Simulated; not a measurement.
Starting geometry of a relaxation of a model of amorphous indium oxide (In₄₂O₆₃), as a machine-learned potential (CHGNet) left it. It is a model cell: composition and starting density were chosen by hand, and all elements were melted together.

```
CELL_PARAMETERS angstrom
     11.56313     0.00000     0.00000
      0.00000    11.56313     0.00000
      0.00000     0.00000    11.56313
ATOMIC_POSITIONS crystal
  In 0.35927 0.07007 0.86660
  In 0.15947 0.34795 0.84521
  In 0.65683 0.01860 0.76210
  In 0.63609 0.92576 0.32204
  In 0.17624 0.25724 0.37398
  In 0.52771 0.48117 0.47867
  In 0.91972 0.36651 0.41347
  In 0.06988 0.75749 0.40954
  In 0.38450 0.73903 0.42990
  In 0.80278 0.48679 0.63775
  In 0.26735 0.51862 0.27795
  In 0.21539 0.61205 0.95866
  In 0.32586 0.28916 0.61553
  In 0.89259 0.03393 0.13532
  In 0.46470 0.01074 0.55343
  In 0.01992 0.75478 0.12566
  In 0.68801 0.19440 0.47041
  In 0.15390 0.15848 0.09722
  In 0.60504 0.28799 0.76646
  In 0.48157 0.80099 0.86986
  In 0.51620 0.62262 0.17691
  In 0.98666 0.43468 0.14616
  In 0.44186 0.24036 0.30643
  In 0.70239 0.34392 0.20567
  In 0.92086 0.54196 0.90532
  In 0.61055 0.09988 0.04555
  In 0.18392 0.99095 0.61049
  In 0.61535 0.73158 0.60032
  In 0.40416 0.52858 0.74262
  In 0.29948 0.82690 0.11309
  In 0.07044 0.93310 0.87474
  In 0.94202 0.06733 0.39461
  In 0.90964 0.17962 0.65795
  In 0.70496 0.80260 0.07612
  In 0.89917 0.23766 0.93633
  In 0.77206 0.76095 0.82207
  In 0.40777 0.34299 0.03426
  In 0.80879 0.65062 0.35598
  In 0.08687 0.57307 0.64801
  In 0.92702 0.85588 0.62591
  In 0.63690 0.53346 0.93331
  In 0.24886 0.96414 0.34028
  O  0.96230 0.49974 0.53574
  O  0.94011 0.83279 0.80949
  O  0.99382 0.28579 0.78482
  O  0.31781 0.89533 0.50878
  O  0.61630 0.95161 0.14414
  O  0.60147 0.47179 0.11071
  O  0.22336 0.64740 0.39836
  O  0.48320 0.94794 0.73229
  O  0.14660 0.84634 0.23356
  O  0.38834 0.85858 0.27408
  O  0.58742 0.33947 0.37769
  O  0.73488 0.86149 0.66550
  O  0.49921 0.41523 0.88177
  O  0.67224 0.73038 0.25296
  O  0.27571 0.13660 0.27462
  O  0.66426 0.89368 0.90509
  O  0.55585 0.69851 0.01906
  O  0.48945 0.38947 0.64018
  O  0.24263 0.45080 0.67786
  O  0.27257 0.43981 0.95396
  O  0.09426 0.40510 0.29447
  O  0.06748 0.30491 0.02661
  O  0.08711 0.53482 0.82723
  O  0.88689 0.78090 0.46488
  O  0.80325 0.31893 0.56490
  O  0.78280 0.16697 0.06692
  O  0.80472 0.24051 0.32494
  O  0.71943 0.42783 0.79439
  O  0.97348 0.66913 0.27860
  O  0.69624 0.58312 0.50538
  O  0.81281 0.98260 0.29503
  O  0.09173 0.74834 0.59926
  O  0.54477 0.08697 0.39093
  O  0.87327 0.61763 0.73955
  O  0.32094 0.63746 0.12916
  O  0.78214 0.64872 0.97176
  O  0.54310 0.14407 0.88196
  O  0.85269 0.40659 0.01522
  O  0.32803 0.34121 0.43583
  O  0.83780 0.47045 0.27424
  O  0.34788 0.37231 0.20633
  O  0.02838 0.22193 0.47299
  O  0.04269 0.58320 0.05278
  O  0.54479 0.23837 0.14638
  O  0.03546 0.11201 0.23070
  O  0.77587 0.16181 0.79755
  O  0.34787 0.67059 0.83858
  O  0.82167 0.07690 0.53187
  O  0.01346 0.02053 0.67658
  O  0.55474 0.84870 0.47059
  O  0.15016 0.79370 0.99204
  O  0.09259 0.95842 0.44319
  O  0.60026 0.67559 0.77939
  O  0.88050 0.86004 0.07771
  O  0.39159 0.91661 0.98109
  O  0.01312 0.07050 0.98404
  O  0.45681 0.62945 0.57507
  O  0.45129 0.58142 0.33960
  O  0.58868 0.14859 0.63055
  O  0.30601 0.11892 0.54510
  O  0.28472 0.22378 0.77928
  O  0.22484 0.96825 0.78813
  O  0.31486 0.17432 0.01856
```

Level of theory: PBE, scalar-relativistic without spin-orbit coupling (plane waves to 420 eV, PAW). Sampling: the zone centre alone; Fermi-Dirac width 0.02 eV; no spin polarisation. The cell may change its shape at fixed volume.

Neighbours within In-In 3.12 Å, In-O 2.64 Å, O-O 1.58 Å count as bonded. Two cations that share two anions don't count as bonded, nor two that share one unless they lie closer than In-In 3.04 Å.

What does the relaxation do?

The energy falls by 11 meV/atom in 16 steps, and the largest force component goes from 0.41 to 0.028 eV/Å. The run converged. Stress components of up to 2.9 GPa stay. Mean coordination at one set of cut-offs (metal atoms count anions alone where O, N, F or Cl are present): In 5.33 to 5.29, O 3.56 to 3.52.

Which 6 atoms move most, and how (Å, apart from the cell's own change and a common shift)?


```
atom     dx     dy     dz
----  -----  -----  -----
O51    0.35   1.03  -0.74
O50    0.32  -0.48  -0.34
In22   0.38  -0.39  -0.32
O82   -0.33   0.26   0.46
In24  -0.18   0.25   0.35
In18   0.06  -0.42   0.07
```
